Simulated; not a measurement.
Take La (space group P6_3/mmc, No. 194; relaxed with 0.1 eV smearing) as the base.

```
CELL_PARAMETERS angstrom
      3.76947     0.00000     0.00000
     -1.88474     3.26446     0.00000
      0.00000     0.00000    12.11362
ATOMIC_POSITIONS crystal
  La 0.00000 0.00000 0.00000
  La 0.00000 0.00000 0.50000
  La 0.33333 0.66667 0.25000
  La 0.66667 0.33333 0.75000
```

Cartesian axes are those of the cell as printed.

All numbers come from PBE, spin-orbit coupling left out.

Before the change:

* **Shortest interatomic distance**: 3.729 Å
* **Pressure**: 0.0 GPa

Modification: uniaxial strain ε_yy = +2.94 %, all other strain components held at zero; the atoms relax in the strained cell.

Q: Predict the new shortest interatomic distance, largest internal atomic displacement, pressure and energy relative to the base.

A: The shortest interatomic distance increases by 0.0134 Å to 3.743 Å; the largest internal atomic displacement is 0.041 Å; the pressure (mean of the normal stresses, compression positive) goes from zero to -0.7 GPa; the energy grows by 4.6 meV/atom.

No phonon test of stability was made.
